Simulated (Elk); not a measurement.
Worked example: self-consistent single point of Zr2HC (P3m1, 4 atoms in the cell) in Elk.

Level of theory: PBEsol, all-electron FP-LAPW, Elk's shipped species files, default APW+lo basis (Elk).

The change in words: lattice scaled by 0.98. Reference geometry:
```yaml
crystal:
  lattice:
    - [3.34191, 0.00000, 0.00000]
    - [-1.67095, 2.89418, 0.00000]
    - [0.00000, 0.00000, 5.46510]
  atoms:
    - { symbol: Zr, position: [0.00000, 0.00000, 0.76577] }
    - { symbol: Zr, position: [0.33333, 0.66667, 0.23473] }
    - { symbol: H, position: [0.00000, 0.00000, 0.38768] }
    - { symbol: C, position: [0.66667, 0.33333, 0.99582] }
```

Reference input (self-consistent single point, DFT, PBEsol, all-electron FP-LAPW, Elk's shipped species files, default APW+lo basis): xctype = 22; swidth = 0.00367493 Ha; ngridk = 13 13 7; rmtscf = 0.91; maxscl = 100. This run's input differs from it in these lines:

```diff
@@ -19,5 +19,5 @@
 avec
-    3.3419100247   -0.0000000057    0.0000000000
-   -1.6709550074    2.8941789815    0.0000000000
-    0.0000000000    0.0000000000    5.4651000000
+    3.2750716818    0.0000000738    0.0000000000
+   -1.6375359048    2.8362952387    0.0000000000
+    0.0000000000    0.0000000000    5.3557980000
```

The program printed (abridged):

```
│ Self-consistent loop started │
│ Loop number : 1 │
 total energy                :     -7234.53349224
│ Loop number : 2 │
 total energy                :     -7234.64347581
RMS change in Kohn-Sham potential (target) :    180.4836937     (  0.1000000000E-05)
Absolute change in total energy (target)   :   0.1099835707     (  0.1000000000E-03)
│ Loop number : 3 │
 total energy                :     -7234.93248605
RMS change in Kohn-Sham potential (target) :    83.90868837     (  0.1000000000E-05)
Absolute change in total energy (target)   :   0.3165061305     (  0.1000000000E-03)
│ Loop number : 4 │
   [... lines left out ...]
Absolute change in total energy (target)   :   0.9304362720E-05 (  0.1000000000E-03)
│ Loop number : 22 │
 total energy                :     -7233.09585213
RMS change in Kohn-Sham potential (target) :   0.7410901297E-05 (  0.1000000000E-05)
Absolute change in total energy (target)   :   0.3471432137E-06 (  0.1000000000E-03)
│ Loop number : 23 │
 total energy                :     -7233.09585231
RMS change in Kohn-Sham potential (target) :   0.6905768471E-06 (  0.1000000000E-05)
Absolute change in total energy (target)   :   0.9443101590E-07 (  0.1000000000E-03)
Convergence targets achieved

│ Loop number : 24 │

Energies :
 Fermi                       :     0.390477218207
 total energy                :     -7233.09585229

Density of states at Fermi energy :    74.47525054
 (states/Hartree/unit cell)

Estimated indirect band gap :   0.1915367003E-03
 from k-point    204 to k-point    217
Estimated direct band gap   :   0.1605427355E-01
 at k-point    140

Charges :
 core                        :    58.00000000
 valence                     :    29.00000000
 interstitial                :    6.393941702
 muffin-tins (core leakage)
  species :    1 (Zr)
   atom    1                 :    37.50387690     (  0.1532692634E-04)
   atom    2                 :    37.51443622     (  0.1533640702E-04)
  species :    2 (H)
   atom    1                 :   0.7590166231     (   0.000000000    )
  species :    3 (C)
   atom    1                 :    4.828728558     (  0.1567584142E-04)
 total in muffin-tins        :    80.60605830
 total calculated charge     :    87.00559301
 total charge                :    87.00000000
 error                       :   0.5593012484E-02

│ Self-consistent loop stopped │
```

The run converged in 24 iterations. The count includes the last loop, which Elk runs after its targets are met. Against the reference run the free energy goes up by 10.7 meV/atom.

The starting cell comes from a database of computed structures (which also holds hypothetical and non-ambient phases and stackings), without a prior relaxation at this level. For this run, on top of that: lattice scaled by 0.98. Values depend on the basis (sphere radii, cutoffs, local orbitals), which need not be converged. The log's line on a gap gives a spacing of levels on this mesh, which the program prints for metals too.

Cost on one core of a shared machine: roughly 5 min.
